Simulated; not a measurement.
Response to strain in SnS2

Base system: SnS$_{2}$ in the CdI2 type structure (space group P-3m1, No. 164; layered, stacked along the Cartesian z axis).

```
SnS2
1.0
    3.66087     0.00000     0.00000
   -1.83044     3.17041     0.00000
    0.00000     0.00000     5.96417
Sn S
1 2
Cartesian
  0.00000   0.00000   0.00000
  0.00000   2.11361   1.46450
  1.83044   1.05680   4.49966
```

Cartesian axes are those of the cell as printed.

Strains are applied to the cell and any free atomic positions relax; under biaxial strain the out-of-plane vector relaxes too.

The values are results of r2SCAN+rVV10, PAW, 500 eV (no SOC), not measurements.

Candidates:
(a) uniaxial strain ε_xx = +4.16 %
(b) isotropic strain −1.71 %
(c) biaxial strain −2.00 %, plane normal [001], relaxed out of plane
(d) uniaxial strain ε_yy = −3.01 %

For the base:

- Band gap = 1.76 eV

Order them by band gap, lowest first.

(a) uniaxial strain ε_xx = +4.16 % (1.42 eV), (d) uniaxial strain ε_yy = −3.01 % (1.64 eV), (b) isotropic strain −1.71 % (1.77 eV), (c) biaxial strain −2.00 %, plane normal [001], relaxed out of plane (1.80 eV)

Stability against distortions was not tested.
